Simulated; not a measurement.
# A computed series for WSi2: response to strain

Base system: WSi2 (space group I4/mmm, No. 139; a = 3.2292 Å, c = 7.8702 Å; relaxed with 0.1 eV smearing). Axes: x, y, z lie along a, b, c of the conventional cell.

Strains are applied to the cell and any free atomic positions relax; under biaxial strain the out-of-plane vector relaxes too.

Levels (PAW, earlier PAW set): PBE (420 eV, without spin-orbit coupling); r2SCAN (500 eV, no spin-orbit coupling).

The base cell above is that of PBE; each level relaxes its own structures.

Notes on the quantities. pressure: mean of the normal stresses, compression positive.

| case | pressure, PBE | pressure, r2SCAN |
|---|---|---|
| biaxial strain +0.51 %, plane normal [001], relaxed out of plane | -1.7 GPa | -1.8 GPa |
| biaxial strain +4.36 %, plane normal [001], relaxed out of plane | -12.0 GPa | -12.9 GPa |
| isotropic strain −5.62 % | 55.4 GPa | 59.4 GPa |
| isotropic strain +1.31 % | -7.8 GPa | -8.4 GPa |
| isotropic strain +2.24 % | -12.5 GPa | -13.4 GPa |
| uniaxial strain ε_xx = +2.78 % | -5.3 GPa | -5.7 GPa |
| tensor shear ε_xy = −1.07 % | 0.1 GPa | 0.1 GPa |

The two levels differ by at most about 4.0 GPa. They put the cases in the same order.

No phonon test of stability was made. The final runs are not spin-polarised.
